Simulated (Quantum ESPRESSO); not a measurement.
A self-consistent single point of ZnSiP2 (I-42d, 8 atoms in the cell) with Quantum ESPRESSO.

Method of the run: PBE, PSlibrary ultrasoft (PBE) pseudopotentials (plane waves; Quantum ESPRESSO).

```
ZnSiP2
1.0
   -2.72943     2.72943     5.27690
    2.72943    -2.72943     5.27690
    2.72943     2.72943    -5.27690
Zn Si P
2 2 4
Direct
  0.00000   0.00000   0.00000
  0.75000   0.25000   0.50000
  0.50000   0.50000   0.00000
  0.25000   0.75000   0.50000
  0.87500   0.85600   0.48100
  0.14400   0.62500   0.01900
  0.37500   0.39400   0.51900
  0.60600   0.12500   0.98100
```

Reference input (self-consistent single point, DFT, PBE, plane waves, PSlibrary ultrasoft (PBE) pseudopotentials): ecutwfc = 50 Ry; ecutrho = 300 Ry; occupations = smearing; smearing = gauss; degauss = 0.00147 Ry; K_POINTS = automatic 4 4 4 0 0 0; conv_thr = 1e-10 Ry. This run's input differs from it in these lines:

```diff
@@ -40,3 +40,3 @@
 K_POINTS automatic
-4 4 4  0 0 0
+11 11 11  0 0 0
```

Output, abridged:

```
     Self-consistent Calculation

     iteration #  1     ecut=    50.00 Ry     beta= 0.70

---- Real-time Memory Report at c_bands before calling an iterative solver
           492 MiB given to the printing process from OS
           466 MiB allocation reported by mallinfo(arena+hblkhd)
------------------

     Threshold (ethr) on eigenvalues was too large:
     Diagonalizing with lowered threshold

---- Real-time Memory Report at c_bands before calling an iterative solver
           758 MiB given to the printing process from OS
           490 MiB allocation reported by mallinfo(arena+hblkhd)
------------------

   [... lines left out ...]

---- Real-time Memory Report at c_bands before calling an iterative solver
           775 MiB given to the printing process from OS
           509 MiB allocation reported by mallinfo(arena+hblkhd)
------------------
     c_bands:  1 eigenvalues not converged

     total energy              =    -375.90059108 Ry
     estimated scf accuracy    <          7.8E-09 Ry

     iteration # 11     ecut=    50.00 Ry     beta= 0.70

---- Real-time Memory Report at c_bands before calling an iterative solver
           775 MiB given to the printing process from OS
           509 MiB allocation reported by mallinfo(arena+hblkhd)
------------------
     End of self-consistent calculation

     the Fermi energy is     6.8991 ev

!    total energy              =    -375.90059108 Ry
     estimated scf accuracy    <          7.0E-11 Ry
     smearing contrib. (-TS)   =      -0.00000000 Ry
     internal energy E=F+TS    =    -375.90059108 Ry

     convergence has been achieved in  11 iterations

     Forces acting on atoms (cartesian axes, Ry/au):

     atom    1 type  1   force =     0.00000000    0.00000000    0.00000000
     atom    2 type  1   force =     0.00000000    0.00000000    0.00000000
     atom    3 type  2   force =    -0.00000000   -0.00000000    0.00000000
     atom    4 type  2   force =     0.00000000    0.00000000    0.00000000
     atom    5 type  3   force =     0.00288542    0.00000000    0.00000000
   [... lines left out ...]

     Total force =     0.005771     Total SCF correction =     0.000012

          total   stress  (Ry/bohr**3)                   (kbar)     P=      -16.49
  -0.00012021  -0.00000000   0.00000000          -17.68       -0.00        0.00
   0.00000000  -0.00012021   0.00000000            0.00      -17.68        0.00
   0.00000000   0.00000000  -0.00009581            0.00        0.00      -14.09

   JOB DONE.
```

The run converged in 11 iterations. Against the reference run the free energy is nearly the same (within 1 meV/atom), the pressure hardly changes (-1.66 to -1.65 GPa), the largest force goes from 0.069 to 0.074 eV/Å and the gap on the mesh stays at 1.365 eV.

The starting cell has typed, rounded lattice constants, without a prior relaxation at this level. Its lattice was rescaled by a random factor within 2.5 % of one.

Cost on one core of a shared machine: roughly 17 min.
